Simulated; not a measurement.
F on the 1x1 (111) surface of fcc Al, one in a 2x1 cell, energies for each (14.1 Å²). Energies are against ½ F2(g), without zero-point or thermal terms; each row is named by its start.

Level of theory: PBE (plane waves to 420 eV, PAW).

Slab: 8 Al atoms (9 atoms with the F), 7.0 Å thick at the start under the adsorbate (thin: gaps and levels are the slab's own); k 6x12x1, smearing 0.1 eV, dipole-corrected; 4 atoms held, the rest relaxed; each run with such symmetry as its start has; no spin, no spin-orbit, no U, no dispersion correction.

A negative adsorption energy means that the adsorbate is more stable on the surface than in its reference. Heights count from the host atoms within 0.3 Å of the top one.

| starting site | E_ads (eV) | height (Å) | nearest host atom (Å) | bonded to | Δ work function (eV) | lateral drift (Å) |
|---|---|---|---|---|---|---|
| top Al | -3.84 | 1.67 | Al 1.68 | Al | 2.85 | 0.2 |
| hollow Al-Al-Al over Al at depth 2.3 Å | -3.99 | 1.28 | Al 1.92 | 2 Al | 0.55 | 0.7 |
| hollow Al-Al-Al over Al at depth 4.6 Å | -3.99 | 1.28 | Al 1.92 | 2 Al | 0.56 | 1.0 |
| bridge Al-Al (span 2.9 Å) | -3.99 | 1.28 | Al 1.92 | 2 Al | 0.56 | 0.2 |
